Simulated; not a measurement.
Consider this model of liquid or glassy (it is in mid-quench) Mo30N15. The frame is taken from the quench, at a set temperature of 2392 K (mean kinetic temperature of the ramp that ends there 2663 K), run with the CHGNet potential and a short-range wall. N atoms were pushed apart under 1.9 Å during the dynamics, to hinder bonds among them. The volume is set by the preparation, not predicted. It is a model cell: composition and starting density were chosen by hand, and all elements were melted together. Formal charges leave 135 electrons over. Levels lie close to the Fermi energy in this frame, and no moments were tried. The stretch lasted under a few ps.

```xyz
45
Lattice="8.4092 0.0000 0.0000 0.0000 8.4092 0.0000 0.0000 0.0000 8.4092" Properties=species:S:1:pos:R:3 pbc="T T T"
Mo     2.2857     0.5111     4.7146
Mo     3.5657     3.5868     5.5677
Mo     5.8742     5.2926     1.3365
Mo     1.4001     0.4208     1.0179
Mo     5.0417     0.9307     6.6139
Mo     4.6869     1.3681     0.6154
Mo     8.2605     6.3163     7.9287
Mo     1.9899     2.0826     7.2075
Mo     6.8422     7.9703     1.4194
Mo     1.5536     3.8293     1.0370
Mo     0.1637     0.3720     3.2776
Mo     4.3269     3.8486     0.0545
Mo     0.3405     6.3869     5.2025
Mo     5.9815     7.6280     4.1630
Mo     1.3782     6.5581     2.3600
Mo     3.6526     4.8199     2.9564
Mo     1.2618     3.8120     4.0285
Mo     3.9938     7.6236     2.3257
Mo     6.3647     5.1576     5.0720
Mo     8.1870     2.8198     6.0574
Mo     1.6847     4.8329     6.7559
Mo     7.7417     3.4961     2.4216
Mo     3.2578     5.9485     0.2553
Mo     0.3216     0.0794     6.2970
Mo     6.3763     2.1164     4.3735
Mo     3.4173     6.1168     5.6360
Mo     2.5474     7.7576     7.1714
Mo     5.2166     6.6383     7.3156
Mo     3.6234     2.3052     2.6624
Mo     7.5569     1.9912     8.3469
N      6.8087     1.2746     2.7141
N      2.8459     2.1509     0.7129
N      5.9414     2.8912     0.6806
N      6.8312     1.3572     6.1044
N      0.6012     3.6945     7.7356
N      5.0661     6.1735     3.4527
N      7.8273     3.7485     4.3908
N      8.0322     8.3709     8.2859
N      6.8183     6.5104     2.6105
N      5.2143     4.6988     6.6833
N      2.2722     8.3837     2.8009
N      2.2506     5.8319     3.8550
N      4.1247     1.7131     4.5298
N      4.3537     7.9892     8.2831
N      7.0278     6.4515     6.2491
```

All values below come from PBE, scalar-relativistic without spin-orbit coupling (plane waves to 420 eV, PAW). Sampling: one k-point at (1/4, 1/4, 1/4); Fermi-Dirac width 0.1 eV; no spin polarisation, though the count of electrons is odd. One k-point is coarse where levels lie close to the Fermi energy, as here: forces can move by some tenths of an eV/Å on a denser mesh.

What static pressure (without the ions' kinetic part) does the frame have on this sampling and cutoff?

11.39 GPa

Predict the force on each atom.


```tsv
atom	Fx	Fy	Fz
Mo1	2.98	1.27	1.74
Mo2	2.74	-3.58	-0.22
Mo3	2.07	0.48	1.60
Mo4	-0.59	1.07	-2.08
Mo5	-2.39	0.19	-2.61
Mo6	1.87	-0.99	0.79
Mo7	0.23	0.84	1.34
Mo8	1.64	0.68	0.47
Mo9	-0.17	0.96	0.08
Mo10	0.36	-1.08	0.94
Mo11	-0.42	1.59	1.36
Mo12	-1.88	-1.57	-2.89
Mo13	1.30	-0.62	-3.21
Mo14	2.34	1.20	1.33
Mo15	-2.32	-2.05	-1.43
Mo16	1.41	0.25	-0.11
Mo17	4.80	0.96	-1.38
Mo18	1.11	-0.13	-0.66
Mo19	-2.55	-3.29	-1.92
Mo20	1.14	0.72	1.80
Mo21	1.13	0.96	0.64
Mo22	-1.97	-0.67	-2.67
Mo23	-2.56	1.12	3.45
Mo24	-3.16	2.93	0.15
Mo25	-3.43	0.52	-1.24
Mo26	1.72	0.53	-4.30
Mo27	0.17	0.47	0.13
Mo28	5.58	0.16	-1.13
Mo29	-1.79	0.67	3.27
Mo30	0.04	-0.92	0.73
N31	0.68	-0.45	-0.45
N32	-1.83	0.60	0.00
N33	2.83	1.83	0.31
N34	0.87	-1.14	1.20
N35	-3.09	-2.30	0.89
N36	-3.13	-2.63	-0.08
N37	-4.40	1.13	-0.79
N38	0.27	0.19	0.30
N39	1.88	-0.53	0.32
N40	-2.01	-1.40	-1.22
N41	-0.93	0.46	-0.17
N42	-1.21	-0.60	2.49
N43	1.11	0.16	0.53
N44	-2.02	0.10	0.59
N45	1.57	1.95	2.10
```
(forces in eV/Å)
